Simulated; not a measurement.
Start of a relaxation of Ru-slab on MoTe2 (a run towards one local minimum of the spacing) (MoTe2 trigonal-prismatic (1H); layers strained to one cell):

```xyz
40
Lattice="7.0072 0.0000 0.0000 -3.5036 6.0684 0.0000 0.0000 0.0000 30.9250" Properties=species:S:1:pos:R:3 pbc="T T T"
Te     1.7518     1.0114     9.0000
Te     0.0000     4.0456     9.0000
Te     5.2554     1.0114     9.0000
Te     3.5036     4.0456     9.0000
Mo     0.0000     2.0228    10.8100
Mo    -1.7518     5.0570    10.8100
Mo     3.5036     2.0228    10.8100
Mo     1.7518     5.0570    10.8100
Te     1.7518     1.0114    12.6200
Te     0.0000     4.0456    12.6200
Te     5.2554     1.0114    12.6200
Te     3.5036     4.0456    12.6200
Ru     2.0021     1.7338    15.5200
Ru     1.5015     4.3346    15.5200
Ru     4.5046     0.8669    15.5200
Ru     4.0041     3.4677    15.5200
Ru     0.0000     0.0000    15.5200
Ru    -0.5005     2.6008    15.5200
Ru    -1.0010     5.2015    15.5200
Ru     3.0031     0.5779    17.6550
Ru     2.5026     3.1787    17.6550
Ru     2.0021     5.7795    17.6550
Ru     5.0052     2.3118    17.6550
Ru    -2.5026     4.9125    17.6550
Ru     0.5005     1.4449    17.6550
Ru     0.0000     4.0456    17.6550
Ru     2.0021     1.7338    19.7900
Ru     1.5015     4.3346    19.7900
Ru     4.5046     0.8669    19.7900
Ru     4.0041     3.4677    19.7900
Ru     0.0000     0.0000    19.7900
Ru    -0.5005     2.6008    19.7900
Ru    -1.0010     5.2015    19.7900
Ru     3.0031     0.5779    21.9250
Ru     2.5026     3.1787    21.9250
Ru     2.0021     5.7795    21.9250
Ru     5.0052     2.3118    21.9250
Ru    -2.5026     4.9125    21.9250
Ru     0.5005     1.4449    21.9250
Ru     0.0000     4.0456    21.9250
```

All values below come from PBE+D3(BJ) (plane waves to 420 eV, PAW). Scalar-relativistic, without spin–orbit coupling; the runs are not spin-polarised. Its k-point mesh 6×6×1, Fermi–Dirac width 0.05 eV. A dipole correction is on.

Held fixed: the whole cell; x and y of atoms 27, 28, 29, 30, 31, 32, 33, 34, 35, 36, 37, 38, 39, 40 are held; free forces relaxed under 0.02 eV/Å.

Question: What does it relax into, and how much energy is released?

Answer: The energy falls by 1.148 eV, and the end has space group P3, which the start had and the run cannot lower; the largest move of an atom within the cell is 0.423 Å (Te10).

```xyz
40
Lattice="7.0072 0.0000 0.0000 -3.5036 6.0684 0.0000 0.0000 0.0000 30.9250" Properties=species:S:1:pos:R:3 pbc="T T T"
Te     1.7267     1.0141     9.2854
Te     0.0000     4.0456     9.2815
Te     5.2656     0.9883     9.2854
Te     3.5186     4.0660     9.2854
Mo    -0.0164     2.0478    11.1136
Mo    -1.7219     5.0588    11.1136
Mo     3.5036     2.0228    11.0517
Mo     1.7384     5.0303    11.1136
Te     1.7495     1.0460    12.8895
Te     0.0000     4.0456    13.0428
Te     5.2266     0.9921    12.8895
Te     3.5347     4.0303    12.8895
Ru     1.9983     1.7172    15.4200
Ru     1.4950     4.3281    15.4131
Ru     4.5209     0.8720    15.4200
Ru     3.9916     3.4792    15.4200
Ru     0.0000     0.0000    15.4186
Ru    -0.5029     2.6097    15.4131
Ru    -0.9921     5.1991    15.4131
Ru     3.0072     0.5683    17.5206
Ru     2.4922     3.1800    17.5206
Ru     2.0136     5.7750    17.5282
Ru     5.0114     2.3201    17.5206
Ru    -2.5045     4.9248    17.5282
Ru     0.4908     1.4371    17.5282
Ru     0.0000     4.0456    17.5044
Ru     2.0021     1.7338    19.6715
Ru     1.5015     4.3346    19.6746
Ru     4.5046     0.8669    19.6715
Ru     4.0041     3.4677    19.6715
Ru     0.0000     0.0000    19.6875
Ru    -0.5005     2.6008    19.6746
Ru    -1.0010     5.2015    19.6746
Ru     3.0031     0.5779    21.7731
Ru     2.5026     3.1787    21.7731
Ru     2.0021     5.7795    21.7765
Ru     5.0052     2.3118    21.7731
Ru    -2.5026     4.9125    21.7765
Ru     0.5005     1.4449    21.7765
Ru     0.0000     4.0456    21.7646
```
